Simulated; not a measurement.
The starting structures come from a database of crystals and need not be the phases stable at ambient conditions.

 Where the default PAW files enter, the runs use the earlier of the program's two default sets.

# Evanescent states of KTcO4 (I4_1/a, not sure to be the ambient phase, 12 atoms a cell, 16.7 Å³ an atom) along the normal of (001)

Level of theory: PBEsol (plane waves, PAW).

The gap is the functional's own, uncorrected, and κ follows it; spin-orbit coupling is left out. Mid-gap values are interpolated between the computed energies.

Energies count from the valence-band top; κ is the least over a 6×6 mesh across the current.

```json
[
 {"E (eV)": "0.09", "κ (1/Å)": "0.254", "where": "Γ"},
 {"E (eV)": "0.26", "κ (1/Å)": "0.339", "where": "Γ"},
 {"E (eV)": "0.42", "κ (1/Å)": "0.396", "where": "Γ"},
 {"E (eV)": "0.59", "κ (1/Å)": "0.438", "where": "Γ"},
 {"E (eV)": "0.77", "κ (1/Å)": "0.469", "where": "Γ"},
 {"E (eV)": "0.94", "κ (1/Å)": "0.494", "where": "Γ"},
 {"E (eV)": "1.10", "κ (1/Å)": "0.513", "where": "Γ"},
 {"E (eV)": "1.27", "κ (1/Å)": "0.527", "where": "Γ"},
 {"E (eV)": "1.45", "κ (1/Å)": "0.538", "where": "Γ"},
 {"E (eV)": "1.61", "κ (1/Å)": "0.545", "where": "Γ"},
 {"E (eV)": "1.78", "κ (1/Å)": "0.550", "where": "Γ"},
 {"E (eV)": "1.96", "κ (1/Å)": "0.552", "where": "Γ"},
 {"E (eV)": "2.12", "κ (1/Å)": "0.551", "where": "Γ"},
 {"E (eV)": "2.29", "κ (1/Å)": "0.547", "where": "Γ"},
 {"E (eV)": "2.46", "κ (1/Å)": "0.540", "where": "Γ"},
 {"E (eV)": "2.63", "κ (1/Å)": "0.530", "where": "Γ"},
 {"E (eV)": "2.81", "κ (1/Å)": "0.516", "where": "Γ"},
 {"E (eV)": "2.98", "κ (1/Å)": "0.495", "where": "Γ"},
 {"E (eV)": "3.15", "κ (1/Å)": "0.466", "where": "Γ"},
 {"E (eV)": "3.31", "κ (1/Å)": "0.420", "where": "Γ"}
]
```

Problem. How thick must the barrier be to attenuate the transmission by 10^4 when the electrodes' Fermi level lies at 3.31 eV, and what attenuation does that film give at 3.15 eV?

Solution. d = 4 ln 10 / (2 × 0.420) = 11.0 Å. At 3.15 eV it gives 4 × 0.466/0.420 = 4.4 decades.
